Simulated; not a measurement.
A computed series for Mg2Ge: response to strain

Take Mg2Ge in the anti-fluorite structure (space group Fm-3m, No. 225; a = 6.421 Å) as the base. Axes: x, y, z lie along the cube axes.

Strains are applied to the cell and any free atomic positions relax; under biaxial strain the out-of-plane vector relaxes too.

The values are results of an electronic-structure code, PBE, PAW, cutoff 420 eV, no spin-orbit coupling, not measurements.

Candidates:
(a) biaxial strain +0.83 %, plane normal [111], relaxed out of plane
(b) biaxial strain −1.67 %, plane normal [111], relaxed out of plane
(c) biaxial strain −1.25 %, plane normal [111], relaxed out of plane
(d) biaxial strain +2.08 %, plane normal [111], relaxed out of plane

Q: Order them by out-of-plane strain, lowest first.

A: (d) biaxial strain +2.08 %, plane normal [111], relaxed out of plane (-0.86 %), (a) biaxial strain +0.83 %, plane normal [111], relaxed out of plane (-0.36 %), (c) biaxial strain −1.25 %, plane normal [111], relaxed out of plane (+0.55 %), (b) biaxial strain −1.67 %, plane normal [111], relaxed out of plane (+0.75 %)

Stability against distortions was not tested.
